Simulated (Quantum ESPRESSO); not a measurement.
Several settings converged on MnIr (P4/mmm, 2 atoms in the cell)

```xyz
2
Lattice="2.6550 0.0000 0.0000 0.0000 2.6550 0.0000 0.0000 0.0000 3.6535" Properties=species:S:1:pos:R:3 pbc="T T T"
Mn     1.3275     1.3275     1.8267
Ir     0.0000     0.0000     0.0000
```
Moments meant for the start (each program seeds them in its own way; μB, in the order of the atoms Mn Ir): 4.0 0.0.

Base method: LDA (PZ), GBRV 1.5 ultrasoft (LDA) pseudopotentials (plane waves; Quantum ESPRESSO 7.5).

Base settings: ecutwfc = 50 Ry; ecutrho = 400 Ry; occupations = smearing; smearing = fd; degauss = 0.0073499 Ry; nspin = 2; potentials = {Mn: mn_lda_v1.5.uspp.F.UPF, Ir: ir_lda_v1.2.uspp.F.UPF}; K_POINTS = automatic 6 6 4 0 0 0; conv_thr = 1e-10 Ry; mixing_beta = 0.2.

Core times come from one kind of shared machine, to one figure; runs under 30 s give none.

**Zone-centre phonons against the cutoff**

In this ladder: ph.x.tr2_ph = 1e-14; ph.x.fildyn = dyn.G; dynmat.x.fildyn = dyn.G; dynmat.x.asr = simple. Moved along: ecutrho.

The mesh stays at the base's, so the ladder's end is converged at best in this setting alone.

Frequencies are those of the unrelaxed cell, without the LO-TO term of polar crystals.

Only quantities that move along the ladder and can be compared are tabulated.

These are the values that this program gave, and no reference: phonons of magnets with augmentation charges are unreliable in this version.

```csv
ecutwfc,highest zone-centre frequency (cm⁻¹)
25 Ry,139.8
35 Ry,150.7
50 Ry,151.9
60 Ry,151.9
```

Coarsest ecutwfc that holds the highest zone-centre frequency within 1 cm⁻¹ of the last step, with all finer ones: 50 Ry; the step before is off by 1.2 cm⁻¹.

**Zone-centre phonons against the mesh**

In this ladder: ph.x.tr2_ph = 1e-14; ph.x.fildyn = dyn.G; dynmat.x.fildyn = dyn.G; dynmat.x.asr = simple.

Frequencies are those of the unrelaxed cell, without the LO-TO term of polar crystals.

Only quantities that move along the ladder and can be compared are tabulated.

The magnetic state is not the same in all runs (site moments differ, or a search went on to a lower state), so steps between rows are not convergence errors alone.

These are the values that this program gave, and no reference: phonons of magnets with augmentation charges are unreliable in this version.

| K_POINTS | highest zone-centre frequency (cm⁻¹) | core time / last (rough) |
|---|---|---|
| automatic 3 3 3 0 0 0 | 179.6 | 0.2 |
| automatic 5 5 4 0 0 0 | 150.6 | 0.3 |
| automatic 6 6 5 0 0 0 | 158.6 | 0.6 |
| automatic 10 10 7 0 0 0 | 157.7 | 1 |

Coarsest K_POINTS that holds the highest zone-centre frequency within 2 cm⁻¹ of the last step, with all finer ones: automatic 6 6 5 0 0 0; the step before is off by 7.1 cm⁻¹.

On the base run: the starting cell comes from a database of computed structures (which also holds hypothetical and non-ambient phases and stackings), without a prior relaxation at this level. Its lattice was rescaled by up to half a per cent. The moments shrank to a small part of their start, a low-spin state that need not be the lowest. With one Mn in the cell, all Mn moments are parallel, whereas MnIr in this structure is an antiferromagnet, whose order needs a larger cell. In the base run, with a pressure of about -18 GPa the cell is away from its equilibrium volume at this level. Without a gap this mesh is coarse (it stands for a supercell whose shortest vector is 15 Å).
